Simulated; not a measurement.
By hand: energy of the reaction between neutral defects in Si (diamond, Fd-3m)

Subject: the energy of the reaction between neutral defects in Si (diamond, Fd-3m). Reaction: cell B + cell C → cell A + 64 Si (diamond). The sign is products less reactants.

A: a supercell of 64 sites of Si (diamond, Fd-3m) with C off the lattice sites (3 Si at 1.76–1.83 Å); spin state with PBE: run without spin.

B: a supercell of 64 sites of Si (diamond, Fd-3m) with one empty Si site amid 4 Si; two times Si off the lattice sites (4 Si at 2.34–2.49 Å); the closest two of these centres are 1.4 Å apart, the farthest 2.4 Å; spin state with PBE: run without spin.

C: a supercell of 64 sites of Si (diamond, Fd-3m) with C on a Si site (4 Si at 2.03 Å); spin state with PBE: run without spin.

Method: PAW, neutral cells at 0 K with nuclei at rest, on structures from PBE. The program runs with its default PAW set. Other levels take these structures. The lattices are those relaxed with PBE, so at other levels the solids can be strained. Larger cells are relaxed from a start prepared with the learned potential CHGNet till forces fall under 0.03 eV/Å, which some starts already meet. A dispersion term (D3(BJ), or D4 for r2SCAN) was computed beside these levels and is taken off wherever the name lacks it. The PAW files were made for PBE and serve at the other functionals too. Space groups of crystals are read within 0.01 Å. Cell B has symmetry Cmm2 within 0.02 Å and got no random move, so less symmetric positions, which may lie lower, weren't tried. Cell C has symmetry P-43m within 0.02 Å and got no random move, so less symmetric positions, which may lie lower, weren't tried.

Total energies of the cells in eV, at zero smearing width. They compare only within one column; the weights balance every element.

```
cell                 atoms  weight        r2SCAN
-------------------  -----  ------  ------------
A: Si:C_i               65      +1  -41148.09679
B: Si:2 Si_i + V_Si     65      −1  -41534.96512
C: Si:C_Si              64      −1  -40510.85470
Si (diamond)            64      +1  -40900.05066
```

r2SCAN: (-41148.09679) − (-41534.96512) − (-40510.85470) + (-40900.05066) = -2.328 eV.

What follows from the r2SCAN value: Per mole of the reaction as written, -2.328 eV × 96.485 = -224.6 kJ.
